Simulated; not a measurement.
A structure of C (hexagonal diamond (lonsdaleite) start, 16-atom cell) (held in this type by symmetry, stable or not) off equilibrium:

```yaml
crystal:
  lattice:
    - [-2.50330, 0.00000, -4.16897]
    - [2.50330, 0.00000, -4.16897]
    - [2.50330, -4.33584, 0.00000]
  atoms:
    - { symbol: C, position: [0.30183, 0.63516, 0.16667] }
    - { symbol: C, position: [0.80183, 0.13516, 0.16667] }
    - { symbol: C, position: [0.30183, 0.63516, 0.66667] }
    - { symbol: C, position: [0.80183, 0.13516, 0.66667] }
    - { symbol: C, position: [0.69817, 0.36484, 0.33333] }
    - { symbol: C, position: [0.19817, 0.86484, 0.33333] }
    - { symbol: C, position: [0.69817, 0.36484, 0.83333] }
    - { symbol: C, position: [0.19817, 0.86484, 0.83333] }
    - { symbol: C, position: [0.88516, 0.55183, 0.33333] }
    - { symbol: C, position: [0.38516, 0.05183, 0.33333] }
    - { symbol: C, position: [0.88516, 0.55183, 0.83333] }
    - { symbol: C, position: [0.38516, 0.05183, 0.83333] }
    - { symbol: C, position: [0.11484, 0.44817, 0.16667] }
    - { symbol: C, position: [0.61484, 0.94817, 0.16667] }
    - { symbol: C, position: [0.11484, 0.44817, 0.66667] }
    - { symbol: C, position: [0.61484, 0.94817, 0.66667] }
```

Computed with r2SCAN (plane waves to 500 eV, PAW). Spin–orbit coupling is left out. Its k-point mesh 4×4×4, Fermi–Dirac width 0.01 eV.

**Question.** What forces act on the atoms (eV/Å, in the order given), and what is the pressure?

**Answer.** 
```
atom     Fx     Fy      Fz
----  -----  -----  ------
C1    0.000  0.000  -0.087
C2    0.000  0.000  -0.087
C3    0.000  0.000  -0.087
C4    0.000  0.000  -0.087
C5    0.000  0.000   0.087
C6    0.000  0.000   0.087
C7    0.000  0.000   0.087
C8    0.000  0.000   0.087
C9    0.000  0.000  -0.087
C10   0.000  0.000  -0.087
C11   0.000  0.000  -0.087
C12   0.000  0.000  -0.087
C13   0.000  0.000   0.087
C14   0.000  0.000   0.087
C15   0.000  0.000   0.087
C16   0.000  0.000   0.087
```

Pressure: -0.07 GPa.
